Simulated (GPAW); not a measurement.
Worked example: self-consistent single point of a sheet of CdI₂ (3 atoms in the cell) in GPAW.

Method of the run: PBE, GPAW PAW datasets PBE (gpaw-data 1.0.1) (plane waves; GPAW).

The change in words: lattice scaled in the plane by 0.98. Reference geometry:
```
CdI2
1.0
    4.24000     0.00000     0.00000
   -2.12000     3.67195     0.00000
    0.00000     0.00000    17.44736
Cd I
1 2
Direct
  0.00030   0.98927   0.50256
  0.33322   0.66715   0.59224
  0.66648   0.34358   0.40520
```

Reference input (self-consistent single point, DFT PBE, plane waves, GPAW PAW datasets PBE (gpaw-data 1.0.1)): mode = pw; ecut = 600 eV; xc = PBE; kpts = 6 6 1; mesh shift (steps) = 0 0 0; occupations.name = fermi-dirac; occupations.width = 0.1 eV; nbands = -9; symmetry.symmorphic = false; symmetry.tolerance = 0.0005; maxiter = 100. This run's input differs from it in these lines:

```diff
@@ -5,8 +5,8 @@
 atoms = Atoms(['Cd', 'I', 'I'],
-              cell=[[4.240000, 0.000000, 0.000000],
-                    [-2.120000, 3.671948, 0.000000],
+              cell=[[4.155200, 0.000000, 0.000000],
+                    [-2.077600, 3.598509, 0.000000],
                     [0.000000, 0.000000, 17.447356]],
-              positions=[[0.024017, -0.039411, 8.768291],
-                         [-0.001486, 2.449736, 10.333074],
-                         [2.097469, 1.261623, 7.069669]],
+              positions=[[0.023537, -0.038623, 8.768291],
+                         [-0.001456, 2.400742, 10.333074],
+                         [2.055519, 1.236390, 7.069669]],
               pbc=True)
```

Output (repeated stretches shortened):

```
     iter     time        total  log10-change:
                         energy   eigst   dens
iter:   1 --:--:--    -5.772835
iter:   2 --:--:--    -5.701455   -2.31  -1.32
iter:   3 --:--:--    -5.502134   -1.66  -1.36
iter:   4 --:--:--    -5.506237   -2.64  -1.59
iter:   5 --:--:--    -5.477273   -2.95  -1.69
iter:   6 --:--:--    -5.474976   -3.40  -2.07
iter:   7 --:--:--    -5.471625c  -3.62  -2.26
iter:   8 --:--:--    -5.471825c  -3.91  -2.56
iter:   9 --:--:--    -5.470669c  -4.54  -2.74
iter:  10 --:--:--    -5.470648c  -5.85  -3.17
iter:  11 --:--:--    -5.470574c  -4.95  -3.20
iter:  12 --:--:--    -5.470591c  -5.85  -3.70
iter:  13 --:--:--    -5.470585c  -7.27  -3.86
iter:  14 --:--:--    -5.470575c  -6.62  -3.89
iter:  15 --:--:--    -5.470573c  -7.17  -3.99
iter:  16 --:--:--    -5.470570c  -6.61  -4.19c
iter:  17 --:--:--    -5.470570c  -7.72c -4.33c
Converged after 17 iterations.

Dipole moment: (-0.599622, 0.988131, 0.034343) |e|*Ang

Energy contributions relative to reference atoms: (reference = -539254.709669)

Kinetic:        +33.557690
Potential:      -29.303069
External:        +0.000000
XC:              -9.738080
Entropy (-ST):   -0.000002
Local:           +0.012890
SIC:             +0.000000
--------------------------
Free energy:     -5.470571
Extrapolated:    -5.470570

Showing only first 2 kpts
 Kpt  Band  Eigenvalues  Occupancy
  0    11     -2.41111    2.00000
  0    12     -2.38452    2.00000
  0    13      0.76408    0.00000
  0    14      2.05693    0.00000

  1    11     -3.17875    2.00000
  1    12     -2.42407    2.00000
  1    13      1.32158    0.00000
  1    14      2.66278    0.00000

Fermi level: -1.05381

Gap: 2.575 eV
Transition (v -> c):
   [... lines left out ...]
Direct gap: 2.816 eV
Transition at: (s=0, k=3, n=12, [0.00, 0.50, 0.00])
Energy (eV): -5.47057

Forces in eV/Ang:
  0 Cd   -0.11666    0.21258   -0.47579
  1 I     0.06172   -0.08573    1.18965
  2 I     0.05439   -0.12585   -0.71961

Stress tensor:
    -0.013158     0.000114    -0.000016
     0.000114    -0.012970    -0.000306
    -0.000016    -0.000306    -0.011779
Stress (GPa, Voigt): [-2.1082 -2.078  -1.8873 -0.049  -0.0026  0.0183]
```

The run converged in 17 iterations. GPAW prints stress with tension positive. Against the reference run the free energy rises by 36.9 meV/atom and the largest force goes from 0.893 to 1.194 eV/Å.

The starting cell was generated: these elements placed on a structure prototype, without a prior relaxation; it need not be a known phase or ordering of this composition. Its atoms were displaced at random. For this run, on top of that: lattice scaled in the plane by 0.98. Spin-orbit coupling is off. Forces in this geometry exceed 1 eV/Å. The log's line on a gap gives a spacing of levels on this mesh, which the program prints for metals too.

Cost on one core of a shared machine: roughly 100 s.
